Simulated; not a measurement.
Consider a 20-atom cell of Li(Nb,Sb)O3 started in the LiNbO3 type structure, site fractions Nb 0.250, Sb 0.750, short-range order -0.33 in the first shell of the mixed sites (0 is random, a negative value favours unlike neighbours), space group P1 at the end. Its start:

```xyz
20
Lattice="2.5938 -4.4931 0.0001 2.5940 1.4977 4.6245 -5.1861 -2.9945 4.6231" Properties=species:S:1:pos:R:3 pbc="T T T"
Li    -2.6270    -1.4831     5.4327
Li     2.6289    -1.5131     5.4869
Li     0.0097    -0.0024     3.0696
Li    -0.0086    -2.9915     7.7174
Nb     0.0000    -0.0080     0.0965
Sb     0.0000    -2.9908     4.7397
Sb    -2.5969    -1.4962     2.4265
Sb     2.5986    -1.5011     2.4263
O     -0.6999    -4.5618     3.7214
O      1.9562    -0.0421     3.6702
O     -1.0011    -1.6137     3.6987
O     -1.0167    -4.6593     8.3176
O     -3.5277    -2.7810     3.6811
O      1.7044    -2.8166     3.7136
O      0.8759    -4.3054     6.0419
O      0.9432    -1.3082     1.3732
O      0.7061    -1.5477     6.0099
O     -1.9365    -6.0417     6.0197
O      1.0070    -4.6575     1.3926
O     -1.5933    -3.0942     6.0187
```

Values marked by level come from PBE (plane waves to 420 eV, PAW); PBE with spin-orbit coupling (plane waves to 420 eV, PAW); HSE06 (plane waves to 420 eV, PAW). Geometries and values that name no level are of the first. Values not marked SOC have no spin–orbit coupling; the runs are not spin-polarised. Its k-point mesh 4×4×3, Fermi–Dirac width 0.01 eV. HSE06 ran on meshes of its own (3×3×2); its edges and gaps are taken over the mesh and over extra points off it, mostly where PBE has its edges.

Task: Predict the alloy's volume, bond lengths and gap.

Result: 
| Quantity | Result |
|---|---|
| volume per atom | 10.71 Å³ |
| Li–O bonds (within a distance cutoff that leaves out a few longer contacts) | 2.143 Å on average, from 1.988 to 2.360 (21) |
| O–Sb bonds | 2.014 Å on average, from 1.970 to 2.044 (18) |
| Li–Sb distances between neighbouring cations (not bonds) | 3.057 Å on average, from 2.969 to 3.106 (12) |
| check of the structure type | not passed: over a tenth of the atoms count other neighbours than the ideal type within 1.2 times their shortest bond (scaled by covalent radii), so no mixing enthalpy is given |
| PBE gap over the mesh and listed points off it | 2.51 eV |
| HSE06 gap (3×3×2 mesh) | 4.05 eV |
| PBE+SOC gap over the mesh and listed points off it | 2.52 eV |
